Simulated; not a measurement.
Take KF in the rock salt structure (space group Fm-3m, No. 225; a = 5.421 Å) as the base. Axes: x, y, z lie along the cube axes.

Calculations: unnamed code, PBE, PAW, cutoff 420 eV, scalar-relativistic without spin-orbit coupling.

For the base:

* **Pressure**: 0.0 kbar
* **Volume per atom**: 19.91 Å³
* **Electron mass**: 0.55 mₑ (at Γ)

One thing is altered: tensile biaxial strain of 2.00 % in the plane normal to [001], as in epitaxy on a mismatched substrate; the out-of-plane cell vector and the atoms relax.

Task: Predict the new pressure.

Result: The pressure (mean of the normal stresses, compression positive) goes from zero to -7.6 kbar.

Task: How does this affect the volume per atom?

Result: The volume per atom goes up by 0.61 Å³ to 20.52 Å³.

Task: What does the calculation give for the electron mass after the change?

Result: The electron mass goes from 0.55 mₑ (at Γ) to 0.57 mₑ out of plane, 0.55 mₑ in plane (at Γ).

The levels and masses belong to the bands next to the band gap. Effective masses come from finite differences of ±0.01 Å⁻¹. No phonon test of stability was made.
